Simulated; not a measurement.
Element substitutions in TaN

The reference is TaN in the rock salt structure (space group Fm-3m, No. 225; a = 4.417 Å).

Each row replaces one element on all its sites; cell and atoms are relaxed.

All numbers come from Kohn–Sham DFT with the PBE functional, run with PAW and 420 eV plane waves, without spin-orbit coupling.

Candidates:
(a) Ta → V
(b) Ta → W
(c) Ta → Nb

Before the change:

```
Quantity              Result
-------------------  -------
Lattice parameter a  4.417 Å
```

### Question
Order them by lattice parameter a, lowest first.

### Answer
(a) Ta → V (4.117 Å), (b) Ta → W (4.353 Å), (c) Ta → Nb (4.421 Å)

Swap products start from the parent's structure and symmetry; they can be hypothetical, and stability was not tested. In one run the seeded moments were lost during the SCF. No spin polarisation for WN (odd electron count) and NbN.
